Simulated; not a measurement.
Given:

End structure of the (0001) surface of W2C in its 1x1 cell (cut with top plane C, bottom plane C), outermost plane spacing 1.18 Å in the ideal cut (one of several cuts of this face), with 1 C a cell over the bulk's ratio:

```yaml
crystal:
  lattice:
    - [5.24244, 0.00000, 0.00000]
    - [-2.62122, 4.54009, 0.00000]
    - [0.00000, 0.00000, 26.00000]
  atoms:
    - { symbol: C, position: [0.00000, 0.00000, 0.32152] }
    - { symbol: W, position: [0.00000, 0.68105, 0.36443] }
    - { symbol: W, position: [0.31895, 0.31895, 0.36443] }
    - { symbol: W, position: [0.68105, 0.00000, 0.36443] }
    - { symbol: C, position: [0.33333, 0.66667, 0.40777] }
    - { symbol: C, position: [0.66667, 0.33333, 0.40777] }
    - { symbol: W, position: [0.00000, 0.33133, 0.45411] }
    - { symbol: W, position: [0.33133, 0.00000, 0.45411] }
    - { symbol: W, position: [0.66867, 0.66867, 0.45411] }
    - { symbol: C, position: [0.00000, 0.00000, 0.50000] }
    - { symbol: W, position: [0.00000, 0.66867, 0.54589] }
    - { symbol: W, position: [0.33133, 0.33133, 0.54589] }
    - { symbol: W, position: [0.66867, 0.00000, 0.54589] }
    - { symbol: C, position: [0.33333, 0.66667, 0.59223] }
    - { symbol: C, position: [0.66667, 0.33333, 0.59223] }
    - { symbol: W, position: [0.00000, 0.31895, 0.63557] }
    - { symbol: W, position: [0.31895, 0.00000, 0.63557] }
    - { symbol: W, position: [0.68105, 0.68105, 0.63557] }
    - { symbol: C, position: [0.00000, 0.00000, 0.67848] }
```

Slab: 19 atoms, C7W12, 9.6 Å thick at the start (thin: gaps and levels are the slab's own); k 8x8x1, smearing 0.1 eV, dipole-corrected; all atoms relaxed; symmetry of the start imposed; no spin, no spin-orbit, no U.

Question: What is the computed work function of the top face (PBE)?

Answer: 5.69 eV
